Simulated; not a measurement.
This concerns the formation energy of PtTe (Cmcm) from the elements. Reaction: Te (P3₁21) + Pt (fcc) → PtTe (Cmcm). A negative value means that the right-hand side lies lower. The value is per atom of the solid.

PtTe (Cmcm), 4 atoms in the cell; this is a structure built by hand that this text hasn't matched to a measured one; metallic (partly filled levels) with PBE, k-point mesh 10×8×10 on the run's own vectors.
```yaml
crystal:
  lattice:
    - [3.93002, 0.00000, 0.00000]
    - [0.00000, 0.00000, -3.91398]
    - [-1.96501, 5.27396, 0.00000]
  atoms:
    - { symbol: Te, position: [0.35699, 0.25000, 0.71398] }
    - { symbol: Pt, position: [0.10225, 0.25000, 0.20451] }
    - { symbol: Te, position: [0.64301, 0.75000, 0.28602] }
    - { symbol: Pt, position: [0.89775, 0.75000, 0.79549] }
```

Te (P3₁21), 3 atoms in the cell; metallic (partly filled levels) with PBE on this lattice, though real tellurium is a semiconductor with a small gap, k-point mesh 12×12×6 on the run's own vectors. Conventional cell: a = 4.3164 Å, b = 4.3164 Å, c = 5.9666 Å, α = 90.00°, β = 90.00°, γ = 120.00°.

Pt (fcc, Fm-3m), 1 atom in the cell, k-point mesh 26×26×26 on the run's own vectors. Conventional cell: a = b = c = 3.9302 Å, α = β = γ = 90.00°.

Plane-wave PAW calculations with the program, its default PAW set, cutoff 420 eV, 500 eV for r2SCAN. The structures are at rest with PBE+D3(BJ); other levels are single points on them. Neutral cells; Fermi-Dirac smearing of at most 0.10 eV in the solids, energies taken to zero width. The lattices are those relaxed with PBE+D3(BJ), so at other levels the solids can be strained, which adds to the spread. A dispersion term (D3(BJ), or D4 for r2SCAN) was computed beside these levels and is taken off wherever the name lacks it. Nuclei at rest; no vibrational terms. Spin-orbit coupling is left out.

Question: What is the computed value (PBE+D3(BJ))?

Answer: -0.15 eV/atom, for Te (P3₁21) + Pt (fcc) → PtTe (Cmcm).

Question: How does the value move with the functional?

Answer: 
| Functional | value (eV/atom) | less PBE+D3(BJ) |
|---|---|---|
| PBE | -0.12 | 0.03 |
| r2SCAN+D4 | -0.12 | 0.03 |

The levels span 0.03 eV/atom, from PBE+D3(BJ) (-0.15) to PBE (-0.12).
